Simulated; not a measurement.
Consider the following.

End structure of the (221) surface of rock-salt HfC in its 1x1 cell (cut with top plane C + Hf, bottom plane C + Hf), outermost plane spacing 0.78 Å in the ideal cut:

```
CELL_PARAMETERS angstrom
      3.28895     0.00000     0.00000
      0.00000     9.86684     0.00000
      0.00000     0.00000    26.50000
ATOMIC_POSITIONS crystal
  C  0.00000 0.24127 0.31649
  Hf 0.50000 0.74039 0.31636
  C  0.50000 0.93162 0.34385
  Hf 0.00000 0.43836 0.34454
  C  0.00000 0.66964 0.36364
  Hf 0.50000 0.16067 0.36228
  C  0.50000 0.39208 0.39669
  Hf 0.00000 0.89385 0.39949
  C  0.00000 0.11028 0.42602
  Hf 0.50000 0.61116 0.42910
  C  0.50000 0.83148 0.45737
  Hf 0.00000 0.33182 0.45637
  C  0.00000 0.55602 0.48528
  Hf 0.50000 0.05752 0.48474
  C  0.50000 0.27731 0.51472
  Hf 0.00000 0.77581 0.51526
  C  0.00000 0.00185 0.54263
  Hf 0.50000 0.50152 0.54363
  C  0.50000 0.72305 0.57398
  Hf 0.00000 0.22217 0.57090
  C  0.00000 0.44126 0.60331
  Hf 0.50000 0.93948 0.60051
  C  0.50000 0.16370 0.63636
  Hf 0.00000 0.67266 0.63772
  C  0.00000 0.90172 0.65615
  Hf 0.50000 0.39497 0.65546
  C  0.50000 0.59207 0.68351
  Hf 0.00000 0.09295 0.68364
```

Model: 28-atom slab, C14Hf14, 10.1 Å thick at the start (thin: gaps and levels are the slab's own), 11x4x1 mesh, Fermi-Dirac 0.1 eV, dipole correction, all atoms relaxed; start symmetry kept, larger cells not searched; no spin, no spin-orbit, no U.

Q: What is the computed work function of the top face (PBE)?

A: 4.21 eV

Q: What is the computed surface energy (mean of both faces) (PBE)?

A: 4.13 J/m²
